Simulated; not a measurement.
# Au-slab (1×1) on Ti-slab (1×1), started at parallel, shifted by (2/3,1/3) (facing Au atop Ti, held by symmetry; layers strained to one cell); the local minimum reached from a spacing of 2.7 Å, and another start can end elsewhere

Computed with PBE+D3(BJ) (plane waves to 420 eV, PAW). Scalar-relativistic, without spin–orbit coupling; the runs are not spin-polarised. Its k-point mesh 18×18×1, Fermi–Dirac width 0.05 eV. A dipole correction is on.

| Property | Value |
|---|---|
| gap between facing atomic planes | 2.59 Å |
| step of the vacuum level across the stack (top less bottom) | +0.75 eV |
| in-plane strain of Au-slab against the same thin slab relaxed alone | +2.1 % |
| interaction energy of the frozen layers | -215.0 meV/Å² |
| interaction energy without the D3 term at this geometry | -135.3 meV/Å² |
| work functions of the lower and upper faces | 4.48 and 5.22 eV |

```
AuTi
1.0
    2.87922     0.00000     0.00000
   -1.43961     2.49348     0.00000
    0.00000     0.00000    34.66500
Ti Au
4 4
Direct
  0.33333   0.66667   0.26214
  0.66667   0.33333   0.32489
  0.33333   0.66667   0.39306
  0.66667   0.33333   0.45725
  0.66667   0.33333   0.53188
  0.00000   0.00000   0.60323
  0.33333   0.66667   0.67261
  0.66667   0.33333   0.74337
```
